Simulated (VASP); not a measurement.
# Mg2Si: energy against strain

Mg2Si (antifluorite, Fm-3m, 21.052 Å³/atom and stress up to 0.08 GPa in the relaxed cell, cube axes along x, y and z) under an equal strain ε along x and y, with z held. PBEsol in VASP (plane waves, PAW), 480 eV, 8×8×8 Γ-centred mesh, Gaussian smearing 0.05 eV; ions are relaxed, or left where forces stay under 0.02 eV/Å, within the symmetry of each cell.

Here s stands for strain and y for E less E0.

```csv
strain (%),E less E0 (meV/atom)
-1.50,4.78
-1.00,2.18
-0.50,0.60
0.00,0.00
0.50,0.36
1.00,1.64
1.50,3.81
3.00,?
```

### Question
Using a parabola, estimate the missing y at s = 3.00 from the other rows, showing the fit.

### Answer
Least squares gives y = 0.002 - 0.3021·s + 1.9081·s². Residuals (row less fit): 0.032, -0.032, -0.030, -0.002, 0.032, 0.032, -0.032; standard error 0.039 (degrees of freedom: 4). Twice the quadratic coefficient over the volume, 2 × 1.9081 meV × 10⁴ × 0.1602 / 21.052 Å³, is the elastic constants 2(C11 + C12) = 290 ± 3 GPa (± standard error of the fit, which holds the terms cut off). At the withheld row, y = 0.002 - 0.3021 × 3.0 + 1.9081 × 3.0² = 16.269 meV/atom. The calculation gives 15.40 meV/atom, 0.869 meV/atom below the prediction (5.6 % of the range of y in the table). The row lies outside the fitted rows, so this is an extrapolation. From the scatter of the fitted rows alone, a prediction at this place has a standard error of 0.148 meV/atom, so the miss is 5.9 times that.

A polynomial of degree 3 through the 12 other runs of the series gives 15.40 there, so most of the miss is curvature that the fit leaves out. This level leaves no gap over 0.05 eV at strain -1.50, 3.00 %. Rows are the converged runs of the series near zero and its far end, less any whose ions stayed unrelaxed beside relaxed ones; series whose fitted rows scatter by over a few per cent of the range, as at a crossing or softening among them, aren't shown in this form. Most that stay on the fit to the last digits aren't either.
